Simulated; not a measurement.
GaN with two functionals, x(In) = 0.333, 6 atoms, Imm2

Consider GaN in the zinc blende structure (space group F-43m, No. 216; a = 4.549 Å).

(Cell as relaxed with PBE.)

Levels (PAW): PBE (420 eV, spin-orbit coupling left out); r2SCAN (500 eV, without spin-orbit coupling).

Each level relaxes its own structure.

```json
[
 {"base": "volume per atom", "PBE": "11.76 Å³", "r2SCAN": "11.37 Å³"},
 {"base": "lattice parameter a", "PBE": "454.9 pm", "r2SCAN": "449.8 pm"},
 {"base": "band gap", "PBE": "1.54 eV", "r2SCAN": "2.17 eV"}
]
```

Now apply this change: In replaces 33.3 % of the Ga, ordered in a cell of 6 atoms (starting symmetry Imm2) and fully relaxed.

```json
[
 {"quantity": "valence-band top at Γ (three highest levels, from the VBM)", "PBE": "0.00, -0.10, -0.13 eV", "r2SCAN": "0.00, -0.10, -0.14 eV"},
 {"quantity": "volume per atom", "PBE": "13.06 Å³", "r2SCAN": "12.65 Å³"},
 {"quantity": "electron mass", "PBE": "0.070 mₑ along a, 0.074 mₑ along b, 0.078 mₑ along c (at Γ)", "r2SCAN": "0.11 mₑ (at Γ)"},
 {"quantity": "band gap", "PBE": "0.57 eV", "r2SCAN": "1.06 eV"}
]
```

PBE's volume per atom lies 0.418 Å³ above r2SCAN's (3.3 %); PBE's band gap lies 0.49 eV below r2SCAN's. Neither level is exact; r2SCAN is the comparison here, not a measurement.

Each cell is one ordered arrangement of few atoms, which overstates ordering effects compared with a random alloy. Masses are band curvatures over ±0.01 Å⁻¹ around the edge. Stability against distortions was not tested. All final runs are without spin polarisation. This is not the structure that GaN has at room temperature and ambient pressure. This is not the structure that InN has at room temperature and ambient pressure. The zero or small gap of InN can change with the level of theory.
